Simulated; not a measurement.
```yaml
crystal:
  lattice:
    - [0.00000, 3.01214, 3.01214]
    - [3.01214, 0.00000, 3.01214]
    - [3.01214, 3.01214, 0.00000]
  atoms:
    - { symbol: Ge, position: [0.00000, 0.00000, 0.00000] }
    - { symbol: Te, position: [0.50000, 0.50000, 0.50000] }
```

The cell is a database entry relaxed within its symmetry; it need not be the phase found at ambient conditions.

### Question
Is this relaxed cell dynamically stable according to harmonic phonons (finite displacements on a 6×6×6 mesh, PBE functional, plane-wave PAW, k mesh 6×6×6)? If not, where is the strongest instability?

### Answer
No. The softest mode is 116i cm⁻¹ at q = (0.000, 0.000, 0.000) in fractions of the reciprocal vectors of this cell, and 64 of the 216 wave vectors of the mesh carry a mode beyond 15i cm⁻¹.
